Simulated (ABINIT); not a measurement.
**A self-consistent single point of HfAu (P4/nmm, 4 atoms in the cell) with ABINIT**

Level of theory: PBEsol, norm-conserving pseudopotentials (PseudoDojo nc-sr-04 PBEsol standard) (plane waves; ABINIT).

Input as run:

```
# HfAu, PseudoDojo nc-sr-04 PBEsol standard
pp_dirpath "./"
pseudos "Hf.upf, Au.upf"
acell 3*1.0 Angstrom
rprim
         3.4838600000    0.0000000000    0.0000000000
         0.0000000000    3.4838600000    0.0000000000
         0.0000000000    0.0000000000    6.3205200000
natom 4
ntypat 2
znucl 72 79
typat 1 1 2 2
xred
         0.0000000000    0.5000000000    0.8515800000
         0.5000000000    0.0000000000    0.1484200000
         0.0000000000    0.5000000000    0.3714300000
         0.5000000000    0.0000000000    0.6285700000
ecut 38
ixc -116133
occopt 7
tsmear 0.00367493
nband 40
kptopt 1
ngkpt 8 8 4
nshiftk 1
shiftk 0 0 0
nstep 60
toldfe 1.0e-09
prtwf 0
prtden 0
```

Log, with long lists cut:

```
 Symmetries : space group P4/n m m (#129); Bravais tP (primitive tetrag.)

 -outvars: echo values of preprocessed input variables --------
            acell      1.8897261329E+00  1.8897261329E+00  1.8897261329E+00 Bohr
             ecut      3.80000000E+01 Hartree
              ixc     -116133
         kptrlatt        8    0    0      0    8    0      0    0    4
          kptrlen      4.77762073E+01
            natom           4
            nband          40
            ngfft          40      40      72
             nkpt          45
            nstep          60
             nsym          16
           ntypat           2
           occopt           7
            rprim      3.4838600000E+00  0.0000000000E+00  0.0000000000E+00
                       0.0000000000E+00  3.4838600000E+00  0.0000000000E+00
                       0.0000000000E+00  0.0000000000E+00  6.3205200000E+00
          spgroup         129
           toldfe      1.00000000E-09 Hartree
           tsmear      3.67493000E-03 Hartree
            typat      1  1  2  2
             xred      0.0000000000E+00  5.0000000000E-01  8.5158000000E-01
                       5.0000000000E-01  0.0000000000E+00  1.4842000000E-01
                       0.0000000000E+00  5.0000000000E-01  3.7143000000E-01
                       5.0000000000E-01  0.0000000000E+00  6.2857000000E-01
            znucl       72.00000   79.00000

== DATASET  1 ==================================================================

 Real(R)+Recip(G) space primitive vectors, cartesian coordinates (Bohr,Bohr^-1):
 R(1)=  6.5835413  0.0000000  0.0000000  G(1)=  0.1518939  0.0000000  0.0000000
 R(2)=  0.0000000  6.5835413  0.0000000  G(2)=  0.0000000  0.1518939  0.0000000
 R(3)=  0.0000000  0.0000000 11.9440518  G(3)=  0.0000000  0.0000000  0.0837237
 Unit cell volume ucvol=  5.1769123E+02 bohr^3
 Angles (23,13,12)=  9.00000000E+01  9.00000000E+01  9.00000000E+01 degrees

 getcut: wavevector=  0.0000  0.0000  0.0000  ngfft=  40  40  72
         ecut(hartree)=     38.000   => boxcut(ratio)=   2.17232

12 -116133 3 -1 1656                          pspcod,pspxc,lmax,lloc,mmax
     nproj     2     2     2     2

12 -116133 3 -1 1340                          pspcod,pspxc,lmax,lloc,mmax
     nproj     2     2     2     1

   6.72209837E+03                                ecore*ucvol(ha*bohr**3)

_setup2: Arith. and geom. avg. npw (full set) are    5792.582    5792.570

--- !BeginCycle
solver: {iscf: 7, nstep: 60, nline: 4, wfoptalg: 0, }
tolerances: {toldfe: 1.00E-09, }
...

     iter   Etot(hartree)      deltaE(h)  residm     vres2
 ETOT  1  -406.62647159671    -4.066E+02 1.727E-01 1.158E+04
 ETOT  2  -406.76461201365    -1.381E-01 6.249E-02 1.212E+04
 ETOT  3  -407.67613374079    -9.115E-01 3.598E-02 2.347E+02
 ETOT  4  -407.69042134961    -1.429E-02 8.055E-03 1.108E+01
 ETOT  5  -407.69124111175    -8.198E-04 1.527E-03 4.894E-02
 ETOT  6  -407.69124859894    -7.487E-06 1.223E-03 7.743E-03
 ETOT  7  -407.69124910958    -5.106E-07 2.280E-04 3.308E-04
 ETOT  8  -407.69124913498    -2.540E-08 2.320E-04 3.975E-06
 ETOT  9  -407.69124913533    -3.473E-10 6.333E-05 4.564E-08
 ETOT 10  -407.69124913533     3.524E-12 1.104E-04 3.121E-10

 At SCF step   10, etot is converged :
  for the second time, diff in etot=  3.524E-12 < toldfe=  1.000E-09

 Cartesian components of stress tensor (hartree/bohr^3)
  sigma(1 1)=  9.03277550E-05  sigma(3 2)=  0.00000000E+00
  sigma(2 2)=  9.03277550E-05  sigma(3 1)=  0.00000000E+00
  sigma(3 3)=  9.37742556E-05  sigma(2 1)=  0.00000000E+00

 ----iterations are completed or convergence reached----

 reduced coordinates (array xred) for    4 atoms
       0.000000000000      0.500000000000      0.851580000000
       0.500000000000      0.000000000000      0.148420000000
       0.000000000000      0.500000000000      0.371430000000
       0.500000000000      0.000000000000      0.628570000000
 cartesian forces (eV/Angstrom) at end:
    1     -0.00000000000000    -0.00000000000000    -0.06223295962437
    2      0.00000000000000     0.00000000000000     0.06223295962437
    3     -0.00000000000000     0.00000000000000     0.07297514219644
    4     -0.00000000000000    -0.00000000000000    -0.07297514219644
 frms,max,avg= 3.9154209E-02 7.2975142E-02   0.000E+00  0.000E+00  0.000E+00 e/A
 length scales=  1.889726132886  1.889726132886  1.889726132886 bohr
              =  1.000000000000  1.000000000000  1.000000000000 angstroms
 Fermi (or HOMO) energy (hartree) =   0.44191   Average Vxc (hartree)=  -0.47370
 Eigenvalues (hartree) for nkpt=  45  k points:
 kpt#   1, nband= 40, wtk=  0.00391, kpt=  0.0000  0.0000  0.0000 (reduced coord)
  -3.47018   -3.46998   -1.83477   -1.83282   -1.68070   -1.67996   -1.67996   -1.67916
  -1.67809   -1.67809   -0.68891   -0.68200   -0.68200   -0.67775   -0.67295   -0.67295
   0.10941    0.20354    0.20689    0.24981    0.25531    0.25531    0.25753    0.26185
   0.26731    0.28637    0.28637    0.29859    0.34825    0.40732    0.48320    0.48320
   0.51620    0.54885    0.55578    0.59272    0.59272    0.59334    0.63126    0.64854
      occupation numbers for kpt#   1
   2.00000    2.00000    2.00000    2.00000    2.00000    2.00000    2.00000    2.00000
   2.00000    2.00000    2.00000    2.00000    2.00000    2.00000    2.00000    2.00000
   2.00000    2.00000    2.00000    2.00000    2.00000    2.00000    2.00000    2.00000
   2.00000    2.00000    2.00000    2.00000    2.00000    2.00000    0.00000    0.00000
   0.00000    0.00000    0.00000    0.00000    0.00000    0.00000    0.00000    0.00000
 prteigrs : prtvol=0 or 1, do not print more k-points.

--- !EnergyTerms
comment             : Components of total free energy in Hartree
kinetic             :  1.13493716728842E+02
hartree             :  8.07409575407086E+01
xc                  : -7.85266687496649E+01
Ewald energy        : -2.75891509691389E+02
psp_core            :  1.29847639292970E+01
local_psp           : -2.70604389585445E+02
non_local_psp       :  1.01124589704396E+01
internal            : -4.07690670857211E+02
'-kT*entropy'       : -5.78278115080527E-04
total_energy        : -4.07691249135327E+02
total_energy_eV     : -1.10938430765843E+04
band_energy         : -4.09620218096965E+01
...

-Cartesian components of stress tensor (GPa)         [Pressure= -2.6913E+00 GPa]
- sigma(1 1)=  2.65753386E+00  sigma(3 2)=  0.00000000E+00
- sigma(2 2)=  2.65753386E+00  sigma(3 1)=  0.00000000E+00
- sigma(3 3)=  2.75893339E+00  sigma(2 1)=  0.00000000E+00

 Calculation completed.
```

The run converged in 10 iterations.

The starting cell comes from a database of computed structures (which also holds hypothetical and non-ambient phases and stackings), without a prior relaxation at this level.

Cost on one core of a shared machine: roughly 7 min.
